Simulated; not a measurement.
# Harmonic thermodynamics of rutile SiO2

Per mole of formula units at the relaxed static volume; finite displacements on a 4×4×6 mesh, PBEsol functional, plane-wave PAW, k mesh 8×8×12; sums on an interpolated 8×8×12 mesh. Another polymorph of this substance is known too; which is more stable was not tested here. Dynamical quadrupoles are not included in the interpolation of the phonons between the solved wave vectors. Zero-point energy 30.59 kJ/mol.

```csv
T (K),F_vib (kJ/mol),S (J/mol/K),C_V (J/mol/K)
100,30.55,1.9,5.9
150,30.36,6.0,15.6
200,29.92,11.9,25.9
250,…,…,…
300,28.04,25.8,42.4
400,24.77,39.5,52.9
600,14.40,63.3,63.5
800,-0.22,82.3,68.0
1000,-18.27,97.7,70.3
```

Q: Some entries are withheld; supply them.

A: 
- 250, F_vib (kJ/mol): 29.16
- 250, S (J/mol/K): 18.7
- 250, C_V (J/mol/K): 35.0

The crystal is held in this phase throughout; melting and phase transitions are not modelled.

The PAW data sets were generated under PBE and serve the other functionals too.
